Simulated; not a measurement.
Al (fcc), Σ7 (111) twist. One Fe atom replaces one Al atom in a bicrystal of 52 atoms (one solute to 50 Å² of one boundary, a high coverage); atoms relaxed, cell held. Energies count from the site farthest from both boundaries, which lies only 3.5 Å away; negative means that the solute is drawn to the site. The cell is neutral. k-points: Γ-centred 5×5×2 mesh; occupations: Fermi-Dirac, 0.10 eV; spin-polarised, moments started parallel. No spin-orbit coupling.

Sites tried, by distance from the nearest boundary plane (Å): 0.12, 1.14, 1.18, 1.22.

### Question
Does Fe segregate by PBE, and with what energy at each site?

### Answer
0.12 Å: 0.62 eV; 1.14 Å: 0.11 eV; 1.18 Å: 0.13 eV; 1.22 Å: -0.07 eV. The most favoured site tried binds it by 0.07 eV.
